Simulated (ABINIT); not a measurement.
A short convergence ladder for Os (P-3m1, 2 atoms in the cell)

```
CELL_PARAMETERS angstrom
      1.35817    -2.35243     0.00000
      1.35817     2.35243     0.00000
      0.00000     0.00000     4.29840
ATOMIC_POSITIONS crystal
  Os 0.33333 0.66667 0.26163
  Os 0.66667 0.33333 0.75000
```

Base method: PBE, norm-conserving pseudopotentials (PseudoDojo nc-sr-05 PBE standard) (plane waves; ABINIT).

Base settings: pseudos = [Os.upf]; ecut = 37 Ha; ixc = 11; occopt = 3; tsmear = 0.00367493 Ha; ngkpt = 6 6 4; nshiftk = 1; shiftk = 0 0 0; potentials = PseudoDojo nc-sr-05 PBE standard; nband = 22.

The count of work is k-points × plane waves × bands × iterations; it is no time. 

**The k-point mesh**

The second cell is the first with its lattice scaled by 0.98.

Only quantities that move along the ladder and can be compared are tabulated.

| ngkpt | free energy less the last step's (meV/atom) | energy of the compressed cell less the first (meV/atom) | pressure (GPa) | largest difference of a force vector from the last step's (eV/Å) | count of work / last |
|---|---|---|---|---|---|
| 2 2 2 | 1140.57 | 232.42 | 28.99 | 0.705 | 0.053 |
| 4 4 2 | -170.71 | 143.96 | 13.40 | 0.159 | 0.26 |
| 6 6 3 | 30.83 | 169.50 | 18.00 | 0.053 | 0.74 |
| 6 6 4 | 0.00 | 170.36 | 17.96 | 0.000 | 1.0 |

Coarsest ngkpt that holds the free energy within 5 meV/atom: not settled: the last two steps still differ by 31 meV/atom, over half the tolerance, so the ladder does not show it.

Coarsest ngkpt that holds the forces within 0.02 eV/Å: not settled: the last two steps still differ by 0.053 eV/Å, over half the tolerance, so the ladder does not show it.

Coarsest ngkpt that holds the pressure within 0.5 GPa of the last step, with all finer ones: 6 6 3; the step before is off by 4.6 GPa.

On the base run: the starting cell has typed, rounded lattice constants, without a prior relaxation at this level. Its lattice was rescaled by up to half a per cent. One atom was moved a little off its site on purpose. Spin polarisation is off. In the base run, with a pressure of about 18 GPa the cell is away from its equilibrium volume at this level. Without a gap this mesh is coarse (it stands for a supercell whose shortest vector is 16 Å).
